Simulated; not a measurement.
Input:

```yaml
crystal:
  lattice:
    - [0.00000, 3.31737, 3.22228]
    - [3.31737, 0.00000, 3.22228]
    - [3.31737, 3.31737, 0.00000]
  atoms:
    - { symbol: Sn, position: [0.00000, 0.00000, 0.00000] }
    - { symbol: Sn, position: [0.25000, 0.25000, 0.25000] }
```

Computed with PBE with spin-orbit coupling, rigid bands (plane waves, PAW). Condition of this run: biaxial stress in (001) of -0.8 GPa (compression positive) (the target of the relaxation). Cell: cell and atoms relaxed with PBEsol, then loaded as said.

Q: Is this a good metal at this level?

A: No. No gap shows. This is strained grey tin (diamond structure), which is a zero-gap semimetal when unstrained. r2SCAN opens a gap on the same cell, but without spin-orbit coupling, which matters in tin, so that test doesn't show the missing gap to be an error. On a 12 × 12 × 12 k-mesh, coarse for a semimetal's small pockets, N(E_F) = 0.134 states/eV a cell at 300 K and the Drude plasma energy along the best axis is 1.37 eV, several times under that of a simple or noble metal.
